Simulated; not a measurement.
Start from AlPt in the CsCl type structure (space group Pm-3m, No. 221; a cell from a computed database, its experimental status unchecked; relaxed with 0.1 eV smearing).

```yaml
crystal:
  lattice:
    - [3.06039, 0.00000, 0.00000]
    - [0.00000, 3.06039, 0.00000]
    - [0.00000, 0.00000, 3.06039]
  atoms:
    - { symbol: Al, position: [0.00000, 0.00000, 0.00000] }
    - { symbol: Pt, position: [0.50000, 0.50000, 0.50000] }
```

The values are results of DFT with PBEsol, PAW potentials and a 420 eV plane-wave cutoff, without spin-orbit coupling, not measurements.

Base values:

The pressure is 0.0 GPa.

One thing is altered: every lattice vector is stretched by 0.97 %, atoms relaxed at fixed cell.

**Question.** Predict the new pressure and energy relative to the base.

**Answer.** The pressure goes from zero to -5.4 GPa; the energy rises by 7.4 meV/atom.

The cells carry an imposed strain or load. No phonon test of stability was made. All final runs are without spin polarisation.
